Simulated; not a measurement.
End structure of NH3 on the 1x1 (10-10) surface of wurtzite ZnO (cut with top plane O + Zn), one in a 2x1 cell, started at the site 'hollow O-O-Zn-Zn-Zn':

Host crystal: wurtzite ZnO, with a band gap (PBE, scalar-relativistic without spin-orbit coupling).

```
CELL_PARAMETERS angstrom
      6.55898     0.00000     0.00000
      0.00000     5.29379     0.00000
      0.00000     0.00000    28.50000
ATOMIC_POSITIONS crystal
  O  0.25000 0.37743 0.33452
  O  0.75000 0.37743 0.33452
  Zn 0.25000 0.03125 0.34633
  Zn 0.75000 0.03125 0.34633
  O  0.00000 0.87215 0.36753
  O  0.50000 0.87215 0.36753
  Zn 0.00000 0.49479 0.36289
  Zn 0.50000 0.49479 0.36289
  O  0.00000 0.37176 0.43285
  O  0.50000 0.37176 0.43285
  Zn 0.00000 0.99599 0.43628
  Zn 0.50000 0.99599 0.43628
  O  0.25000 0.87015 0.46746
  O  0.75000 0.87015 0.46746
  Zn 0.25000 0.49048 0.46515
  Zn 0.75000 0.49048 0.46515
  O  0.24944 0.36972 0.53215
  O  0.74931 0.37206 0.53283
  Zn 0.24960 0.99106 0.53446
  Zn 0.74949 0.99270 0.53453
  O  0.99966 0.87148 0.56694
  O  0.49933 0.87160 0.56701
  Zn 0.00240 0.49347 0.56464
  Zn 0.49632 0.49357 0.56468
  O  0.00228 0.37268 0.63241
  O  0.49528 0.37283 0.63251
  Zn 0.99950 0.99185 0.63522
  Zn 0.49885 0.99207 0.63538
  O  0.24907 0.87591 0.66708
  O  0.74931 0.87539 0.66587
  Zn 0.24860 0.51326 0.66603
  Zn 0.74891 0.52963 0.65086
  N  0.24512 0.28471 0.72574
  H  0.36870 0.30274 0.74723
  H  0.11744 0.30030 0.74600
  H  0.24741 0.10229 0.71010
```

Slab: 36 atoms, 9.4 Å thick at the start under the adsorbate (thin: gaps and levels are the slab's own); k 3x4x1, smearing 0.01 eV, dipole-corrected; 16 atoms held, the rest relaxed; no symmetry held; no spin, no spin-orbit, no U, no dispersion correction. At the end it is bonded to Zn. In PBE it is, or lies within 0.03 eV of, the lowest of the starts that converged.

A negative adsorption energy means that the adsorbate is more stable on the surface than in its reference.

Task: Give the adsorption energy against NH3(g) at the level PBE.

Result: -1.03 eV

Task: Predict the change of the step from the bottom to the top vacuum level, against the clean slab from PBE.

Result: -2.06 eV
